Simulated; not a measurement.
A 120-atom cell of Sn on the Ga site (broken-bond start) in beta Ga2O3, charge +1, off equilibrium (a step of a relaxation). Method: PBE, PAW (plane waves to 420 eV). 2×2×2 shifted k-points, no spin polarisation. The relaxation began from the geometry relaxed at the charge before, with small random moves. Other starts of this defect can end lower.

```
120
Lattice="12.455 0.000 0.002 0.000 9.250 0.000 -2.785 0.000 11.420" Properties=species:S:1:pos:R:3 pbc="T T T"
Sn     0.042    -0.011     4.540
Ga     1.568     1.559     1.727
Ga     3.345     0.014     3.872
Ga     4.829     1.547     1.162
Ga     6.240     1.547     4.540
Ga     7.759     0.005     1.778
Ga     9.473     1.556     3.918
Ga    11.014    -0.010     1.142
O     -1.013     1.619     4.229
O      1.896    -0.008     0.591
O      1.437    -0.008     3.139
O      3.449     1.544     2.467
O      2.914     1.524     5.069
O      5.816     0.000     1.466
O      5.261    -0.002     4.240
O      8.106     1.545     0.613
O      7.586     1.542     3.214
O      9.683     0.013     2.478
O      9.225    -0.011     5.066
O     12.058     1.538     1.469
Ga    -1.393    -0.002    10.231
Ga     0.133     1.600     7.565
Ga     1.914     0.003     9.633
Ga     3.411     1.539     6.866
Ga     4.851     1.540    10.237
Ga     6.361    -0.002     7.495
Ga     8.122     1.549     9.618
Ga     9.661     0.002     6.919
O     -2.387     1.542     9.932
O      0.540    -0.018     6.426
O     -0.015     0.008     8.948
O      2.067     1.554     8.201
O      1.563     1.545    10.793
O      4.415     0.002     7.150
O      3.848    -0.001     9.944
O      6.729     1.537     6.326
O      6.209     1.542     8.918
O      8.283    -0.002     8.199
O      7.780    -0.002    10.782
O     10.665     1.524     7.140
Ga     0.064     3.140     4.535
Ga     1.530     4.623     1.777
Ga     3.303     3.090     3.912
Ga     4.815     4.627     1.167
Ga     6.234     4.627     4.531
Ga     7.764     3.091     1.775
Ga     9.502     4.629     3.904
Ga    11.050     3.078     1.174
O     -0.998     4.621     4.234
O      1.900     3.100     0.598
O      1.374     3.083     3.212
O      3.447     4.623     2.482
O      2.918     4.625     5.086
O      5.819     3.091     1.465
O      5.232     3.082     4.244
O      8.121     4.623     0.609
O      7.591     4.623     3.212
O      9.672     3.087     2.481
O      9.158     3.082     5.079
O     12.043     4.624     1.468
Ga    -1.401     3.084    10.233
Ga     0.144     4.621     7.511
Ga     1.925     3.092     9.629
Ga     3.428     4.627     6.875
Ga     4.858     4.625    10.241
Ga     6.363     3.081     7.493
Ga     8.118     4.623     9.623
Ga     9.644     3.088     6.874
O     -2.393     4.626     9.934
O      0.482     3.064     6.347
O     -0.024     3.087     8.939
O      2.061     4.625     8.194
O      1.560     4.623    10.789
O      4.420     3.078     7.150
O      3.858     3.089     9.943
O      6.709     4.626     6.324
O      6.213     4.627     8.920
O      8.289     3.083     8.189
O      7.786     3.080    10.794
O     10.662     4.622     7.155
Ga     0.030     6.112     4.554
Ga     1.576     7.697     1.731
Ga     3.289     6.163     3.910
Ga     4.836     7.707     1.159
Ga     6.237     7.701     4.537
Ga     7.762     6.162     1.778
Ga     9.458     7.714     3.915
Ga    11.048     6.173     1.178
O     -1.038     7.622     4.210
O      1.901     6.145     0.591
O      1.378     6.178     3.222
O      3.459     7.704     2.469
O      2.902     7.727     5.080
O      5.824     6.163     1.463
O      5.226     6.169     4.241
O      8.112     7.713     0.616
O      7.597     7.711     3.218
O      9.669     6.167     2.481
O      9.152     6.154     5.088
O     12.045     7.703     1.464
Ga    -1.396     6.163    10.230
Ga     0.140     7.668     7.555
Ga     1.927     6.165     9.631
Ga     3.414     7.712     6.863
Ga     4.850     7.708    10.242
Ga     6.363     6.167     7.496
Ga     8.120     7.702     9.621
Ga     9.645     6.164     6.873
O     -2.389     7.707     9.938
O      0.487     6.182     6.323
O     -0.021     6.159     8.924
O      2.067     7.699     8.201
O      1.558     7.703    10.794
O      4.422     6.173     7.156
O      3.858     6.165     9.949
O      6.723     7.708     6.327
O      6.208     7.709     8.921
O      8.290     6.166     8.193
O      7.780     6.169    10.798
O     10.673     7.715     7.159
```

### Question
Which atoms (counted from 1) feel the largest forces, and how much energy is released by the end of this relaxation?

### Answer

```json
[
 {"atom": "O19", "Fx": "0.11", "Fy": "0.24", "Fz": "0.56", "size (eV/Å)": "0.62"},
 {"atom": "Ga28", "Fx": "-0.36", "Fy": "-0.24", "Fz": "-0.37", "size (eV/Å)": "0.57"},
 {"atom": "Ga22", "Fx": "-0.01", "Fy": "-0.47", "Fz": "0.29", "size (eV/Å)": "0.55"},
 {"atom": "O40", "Fx": "0.10", "Fy": "0.49", "Fz": "0.03", "size (eV/Å)": "0.51"}
]
```
Relaxation lowers the energy by 0.10 eV.
